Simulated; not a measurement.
# Generalised stacking-fault line: CuZn (B2 (CsCl type)), {100} plane, cut in the gap of 1.48 Å between Cu and Zn layers, slip along <100>

Computed with PBE (plane waves to 420 eV, PAW).

One fault in a tilted periodic cell of 10 layers (14.822 Å high, held); atoms relax along the normal alone, which with the held height raises the peaks somewhat. Slip vector 2.965 Å long. k-points: Γ-centred 14×14×3 mesh; occupations: Fermi-Dirac, 0.10 eV; spin polarisation not allowed. Scalar-relativistic, no spin-orbit coupling.

```
fraction of slip | γ (mJ/m²)
    0.000 |  0
    0.083 | #### 120
    0.167 | ########### 369
    0.250 | ################## 613
    0.333 | ######################## 811
    0.417 | ############################ 955
    0.500 | ############################## 1013
    0.583 | ############################ 959
    0.667 | ######################## 818
    0.750 | ################## 618
    0.833 | ########### 365
    0.917 | ### 107
```

```json
{
 "highest_fault_energy_on_the_line": "1010 mJ/m² at 0.50 of the slip",
 "inner minima (faults that can rest on this line)": "none on the points computed",
 "steepest rise (ideal shear stress of rigid slip, from neighbouring points)": "10 GPa",
 "pressure_of_the_held_cell_at_the_peak": "3.23 GPa"
}
```
